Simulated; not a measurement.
Consider this model of liquid or glassy (it is in mid-quench) Al₄₀O₆₀. The frame is taken from the quench, at a set temperature of 1350 K (mean kinetic temperature of the ramp that ends there 1409 K), run with the CHGNet potential and a short-range wall. O atoms were pushed apart under 1.9 Å during the dynamics, to hinder bonds among them. The volume is set by the preparation, not predicted. It is a model cell: composition and starting density were chosen by hand, and all elements were melted together. The stretch lasted under a few ps.

```yaml
crystal:
  lattice:
    - [10.56065, 0.00000, 0.00000]
    - [0.00000, 10.56065, 0.00000]
    - [0.00000, 0.00000, 10.56065]
  atoms:
    - { symbol: Al, position: [0.82337, 0.97868, 0.65730] }
    - { symbol: Al, position: [0.82474, 0.32536, 0.08317] }
    - { symbol: Al, position: [0.01813, 0.08228, 0.06471] }
    - { symbol: Al, position: [0.29194, 0.24895, 0.13815] }
    - { symbol: Al, position: [0.88309, 0.25849, 0.65829] }
    - { symbol: Al, position: [0.77053, 0.06709, 0.18111] }
    - { symbol: Al, position: [0.31476, 0.85644, 0.47024] }
    - { symbol: Al, position: [0.07148, 0.35073, 0.23146] }
    - { symbol: Al, position: [0.50643, 0.45481, 0.68702] }
    - { symbol: Al, position: [0.61243, 0.04444, 0.84717] }
    - { symbol: Al, position: [0.42141, 0.75725, 0.27454] }
    - { symbol: Al, position: [0.32562, 0.39572, 0.86305] }
    - { symbol: Al, position: [0.70011, 0.95083, 0.42493] }
    - { symbol: Al, position: [0.96983, 0.92153, 0.39534] }
    - { symbol: Al, position: [0.91610, 0.43034, 0.85061] }
    - { symbol: Al, position: [0.94281, 0.63281, 0.98444] }
    - { symbol: Al, position: [0.98223, 0.68772, 0.71692] }
    - { symbol: Al, position: [0.60007, 0.17339, 0.61245] }
    - { symbol: Al, position: [0.14156, 0.90024, 0.65147] }
    - { symbol: Al, position: [0.21230, 0.61106, 0.05693] }
    - { symbol: Al, position: [0.31141, 0.95794, 0.16957] }
    - { symbol: Al, position: [0.57388, 0.46431, 0.34259] }
    - { symbol: Al, position: [0.23238, 0.51436, 0.32799] }
    - { symbol: Al, position: [0.15526, 0.86745, 0.95315] }
    - { symbol: Al, position: [0.66215, 0.59997, 0.09024] }
    - { symbol: Al, position: [0.27908, 0.65141, 0.78797] }
    - { symbol: Al, position: [0.52795, 0.13122, 0.26553] }
    - { symbol: Al, position: [0.86166, 0.27936, 0.37176] }
    - { symbol: Al, position: [0.78688, 0.51780, 0.56684] }
    - { symbol: Al, position: [0.12385, 0.14885, 0.47369] }
    - { symbol: Al, position: [0.58745, 0.88035, 0.07559] }
    - { symbol: Al, position: [0.47203, 0.78549, 0.88137] }
    - { symbol: Al, position: [0.33899, 0.10816, 0.68100] }
    - { symbol: Al, position: [0.55683, 0.74579, 0.58359] }
    - { symbol: Al, position: [0.82821, 0.88858, 0.92945] }
    - { symbol: Al, position: [0.38518, 0.31730, 0.42915] }
    - { symbol: Al, position: [0.10786, 0.18286, 0.75434] }
    - { symbol: Al, position: [0.05011, 0.66665, 0.44426] }
    - { symbol: Al, position: [0.55921, 0.31056, 0.97695] }
    - { symbol: Al, position: [0.79335, 0.69890, 0.31214] }
    - { symbol: O, position: [0.76009, 0.16912, 0.31069] }
    - { symbol: O, position: [0.98910, 0.95986, 0.95012] }
    - { symbol: O, position: [0.94389, 0.75117, 0.36554] }
    - { symbol: O, position: [0.73627, 0.95505, 0.80386] }
    - { symbol: O, position: [0.15041, 0.74475, 0.72620] }
    - { symbol: O, position: [0.50714, 0.31546, 0.56695] }
    - { symbol: O, position: [0.48499, 0.36130, 0.82054] }
    - { symbol: O, position: [0.77038, 0.90247, 0.07478] }
    - { symbol: O, position: [0.17136, 0.76019, 0.50567] }
    - { symbol: O, position: [0.90143, 0.44257, 0.00658] }
    - { symbol: O, position: [0.67836, 0.86820, 0.56955] }
    - { symbol: O, position: [0.29095, 0.19535, 0.49002] }
    - { symbol: O, position: [0.32396, 0.90321, 0.32266] }
    - { symbol: O, position: [0.81672, 0.63704, 0.14075] }
    - { symbol: O, position: [0.57789, 0.05855, 0.44437] }
    - { symbol: O, position: [0.55825, 0.58218, 0.21785] }
    - { symbol: O, position: [0.10785, 0.52654, 0.40499] }
    - { symbol: O, position: [0.01553, 0.56078, 0.81903] }
    - { symbol: O, position: [0.13859, 0.49668, 0.15539] }
    - { symbol: O, position: [0.65202, 0.18161, 0.92363] }
    - { symbol: O, position: [0.24864, 0.32020, 0.29418] }
    - { symbol: O, position: [0.04281, 0.18065, 0.60462] }
    - { symbol: O, position: [0.43378, 0.84521, 0.14345] }
    - { symbol: O, position: [0.94323, 0.98666, 0.22691] }
    - { symbol: O, position: [0.09999, 0.98583, 0.47482] }
    - { symbol: O, position: [0.49650, 0.94303, 0.93033] }
    - { symbol: O, position: [0.50601, 0.28551, 0.29464] }
    - { symbol: O, position: [0.67563, 0.41809, 0.02691] }
    - { symbol: O, position: [0.75277, 0.15375, 0.65978] }
    - { symbol: O, position: [0.88949, 0.37644, 0.22743] }
    - { symbol: O, position: [0.30274, 0.76007, 0.93104] }
    - { symbol: O, position: [0.65934, 0.83117, 0.30633] }
    - { symbol: O, position: [0.40792, 0.48445, 0.40503] }
    - { symbol: O, position: [0.60502, 0.71514, 0.97390] }
    - { symbol: O, position: [0.47144, 0.73855, 0.72884] }
    - { symbol: O, position: [0.60748, 0.01419, 0.16568] }
    - { symbol: O, position: [0.63083, 0.57406, 0.61880] }
    - { symbol: O, position: [0.08683, 0.71334, 0.00011] }
    - { symbol: O, position: [0.10292, 0.24117, 0.09694] }
    - { symbol: O, position: [0.26738, 0.53301, 0.92319] }
    - { symbol: O, position: [0.90470, 0.62841, 0.57804] }
    - { symbol: O, position: [0.87632, 0.16457, 0.05055] }
    - { symbol: O, position: [0.80728, 0.40857, 0.72736] }
    - { symbol: O, position: [0.84136, 0.00369, 0.48196] }
    - { symbol: O, position: [0.29631, 0.66222, 0.22047] }
    - { symbol: O, position: [0.18563, 0.03902, 0.76599] }
    - { symbol: O, position: [0.85068, 0.72233, 0.86786] }
    - { symbol: O, position: [0.24284, 0.27923, 0.75869] }
    - { symbol: O, position: [0.83447, 0.35435, 0.51414] }
    - { symbol: O, position: [0.96847, 0.25854, 0.80968] }
    - { symbol: O, position: [0.45211, 0.76242, 0.46029] }
    - { symbol: O, position: [0.31806, 0.93750, 0.61370] }
    - { symbol: O, position: [0.95219, 0.88519, 0.67275] }
    - { symbol: O, position: [0.38277, 0.32688, 0.01697] }
    - { symbol: O, position: [0.50458, 0.09724, 0.71503] }
    - { symbol: O, position: [0.35553, 0.52281, 0.69280] }
    - { symbol: O, position: [0.38153, 0.10682, 0.17459] }
    - { symbol: O, position: [0.02311, 0.25406, 0.36693] }
    - { symbol: O, position: [0.17571, 0.99200, 0.06475] }
    - { symbol: O, position: [0.72695, 0.56231, 0.40144] }
```

All values below come from PBE, scalar-relativistic without spin-orbit coupling (plane waves to 420 eV, PAW). Sampling: the zone centre alone; Fermi-Dirac width 0.1 eV; no spin polarisation.

Problem. What static pressure (without the ions' kinetic part) does the frame have on this sampling and cutoff?

Solution. -1.21 GPa

Problem. Which atoms bear the largest forces, and how large is the r.m.s. force component?

Solution. Al23 (9.37 eV/Å along [0.79, 0.02, -0.61]), O76 (5.57 eV/Å along [-0.04, 0.91, 0.41]), O57 (4.96 eV/Å along [-0.82, -0.20, 0.54]), Al6 (4.91 eV/Å along [0.72, -0.53, -0.45]), Al18 (4.58 eV/Å along [-0.23, 0.18, -0.96]), Al15 (4.22 eV/Å along [0.18, -0.52, -0.84]), Al27 (4.06 eV/Å along [0.30, -0.87, 0.39]), O93 (3.89 eV/Å along [0.90, -0.42, 0.13]). The r.m.s. component is 1.57 eV/Å.
